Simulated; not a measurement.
The parent structure is Re in the hcp (Mg type) structure (space group P6_3/mmc, No. 194; a = 2.776 Å, c = 4.481 Å; relaxed with 0.1 eV smearing). Axes: x lies along a and z along c of the hexagonal cell.

Level of theory: PBE (plane waves to 420 eV, PAW, no SOC).

Strains are applied to the cell and any free atomic positions relax.

One change was made to it. Results:

```json
[
 {"quantity": "pressure (mean of the normal stresses, compression positive)", "base": "0.0 GPa", "after": "7.9 GPa"},
 {"quantity": "energy relative to the base (free energy F)", "base": "0 meV/atom", "after": "+13 meV/atom"},
 {"quantity": "shortest interatomic distance", "base": "2.755 Å", "after": "2.719 Å"}
]
```

**Question.** Which of these changes matches the shifts?
A) uniaxial strain ε_zz = −2.00 %
B) uniaxial strain ε_zz = −1.50 %
C) uniaxial strain ε_zz = −2.50 %

**Answer.** A, uniaxial strain ε_zz = −2.00 %. For comparison, the energy relative to the base in the other runs: uniaxial strain ε_zz = −1.50 % gives +7.1 meV/atom; uniaxial strain ε_zz = −2.50 % gives +20 meV/atom.

Whether these cells are dynamically stable was not tested. All final runs are without spin polarisation.

The program is a code for electronic structure.
